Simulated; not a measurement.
Start of a relaxation of (Si)4/(GaP)2 zinc blende (110) superlattice on Si:

```yaml
crystal:
  lattice:
    - [3.86904, 0.00000, 0.00000]
    - [0.00000, 5.46735, 0.00000]
    - [0.00000, 0.00000, 11.65522]
  atoms:
    - { symbol: Si, position: [0.00000, 0.00000, 0.00000] }
    - { symbol: Si, position: [0.50000, 0.25000, 0.00000] }
    - { symbol: Si, position: [0.50000, 0.50000, 0.16598] }
    - { symbol: Si, position: [0.00000, 0.75000, 0.16598] }
    - { symbol: Si, position: [0.00000, 0.00000, 0.33196] }
    - { symbol: Si, position: [0.50000, 0.25000, 0.33196] }
    - { symbol: Si, position: [0.50000, 0.50000, 0.49794] }
    - { symbol: Si, position: [0.00000, 0.75000, 0.49794] }
    - { symbol: Ga, position: [0.00000, 0.00000, 0.66495] }
    - { symbol: P, position: [0.50000, 0.25000, 0.66495] }
    - { symbol: Ga, position: [0.50000, 0.50000, 0.83299] }
    - { symbol: P, position: [0.00000, 0.75000, 0.83299] }
```

Level of theory: PBE (plane waves to 420 eV, PAW). Spin–orbit coupling is left out. Its k-point mesh 6×5×2, Fermi–Dirac width 0.01 eV.

Held fixed: cell quantities a, b, angles; free forces relaxed under 0.02 eV/Å.

### Question
What does it relax into, and how much energy is released?

### Answer
The energy falls by 0.146 eV, and the end has space group Pmn2_1, which the start had and the run cannot lower.

```yaml
crystal:
  lattice:
    - [3.86904, 0.00000, 0.00000]
    - [0.00000, 5.46735, 0.00000]
    - [0.00000, 0.00000, 11.64852]
  atoms:
    - { symbol: Si, position: [0.00000, 0.99481, 0.00068] }
    - { symbol: Si, position: [0.50000, 0.24306, 0.00008] }
    - { symbol: Si, position: [0.50000, 0.48674, 0.16771] }
    - { symbol: Si, position: [0.00000, 0.73625, 0.16418] }
    - { symbol: Si, position: [0.00000, 0.98674, 0.33022] }
    - { symbol: Si, position: [0.50000, 0.23625, 0.33376] }
    - { symbol: Si, position: [0.50000, 0.49481, 0.49725] }
    - { symbol: Si, position: [0.00000, 0.74306, 0.49785] }
    - { symbol: Ga, position: [0.00000, 0.01562, 0.66250] }
    - { symbol: P, position: [0.50000, 0.27352, 0.66389] }
    - { symbol: Ga, position: [0.50000, 0.51562, 0.83544] }
    - { symbol: P, position: [0.00000, 0.77352, 0.83405] }
```
